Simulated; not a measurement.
BaF2 (Pnma, No. 62, 12 atoms in the cell; start mp-555585; a measured phase of this formula has another space group) was calculated with PBE0 (PAW).

Run with plane-wave cutoff 460 eV, 4×6×4 k mesh (along the axes of the cell as run), Fermi–Dirac smearing 0.01 eV, scalar-relativistic PAW data made under PBE.

Cell (relaxed with PBEsol):

```yaml
crystal:
  lattice:
    - [6.64430, 0.00000, 0.00000]
    - [0.00000, 4.01257, 0.00000]
    - [0.00000, 0.00000, 7.85785]
  atoms:
    - { symbol: Ba, position: [0.24981, 0.75000, 0.11449] }
    - { symbol: Ba, position: [0.75019, 0.25000, 0.88551] }
    - { symbol: Ba, position: [0.25019, 0.25000, 0.61449] }
    - { symbol: Ba, position: [0.74981, 0.75000, 0.38551] }
    - { symbol: F, position: [0.02780, 0.25000, 0.33298] }
    - { symbol: F, position: [0.97220, 0.75000, 0.66702] }
    - { symbol: F, position: [0.47220, 0.75000, 0.83298] }
    - { symbol: F, position: [0.52780, 0.25000, 0.16702] }
    - { symbol: F, position: [0.64120, 0.25000, 0.57031] }
    - { symbol: F, position: [0.35880, 0.75000, 0.42969] }
    - { symbol: F, position: [0.85880, 0.75000, 0.07031] }
    - { symbol: F, position: [0.14120, 0.25000, 0.92969] }
```

**Question.** What does this level give for the band gap?

**Answer.** 
band gap: 9.97 eV (on the SCF k mesh)

Note: cell and atoms aren't relaxed at this level (largest force component 0.04 eV/Å, pressure 2.3 GPa).

Spin–orbit coupling is not included.

Computed values are for the static lattice.

Computing time: roughly 18 core-minutes.

A start named mp-… is a Materials Project structure, which need not be a measured phase.
